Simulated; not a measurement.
Base system: a 9-atom supercell of SiO₂ (space group P3_121, No. 152; a = 4.921 Å, c = 5.417 Å) at its relaxed geometry.

Method: DFT with r2SCAN, PAW potentials and a 500 eV plane-wave cutoff, without spin-orbit coupling.

Base values:

The pressure comes out as 0.0 GPa.

The change: one Si atom is added in an open site, starting 2.10 Å from the nearest host atom, atoms relaxed at fixed cell, starting from a slightly rattled geometry.

Q: Estimate the effect on the largest displacement of a host atom from its site in the perfect cell.

A: The largest displacement of a host atom from its site in the perfect cell comes out as 0.73 Å.

Q: Estimate the effect on the pressure.

A: The pressure goes from zero to 8.6 GPa.

Q: What happens to the final site of the added atom?

A: The final site of the added atom amounts to 2 O at 1.71 Å and 2 Si at 2.23 Å.

The cell is small, so the values are those of an ordered compound at a high defect concentration; dilute-limit values will differ. Seeded moments were not kept for Si interstitial (started 2.10 Å from the nearest host atom). The defect cell is spin-polarised and ends with 0.0 μB.
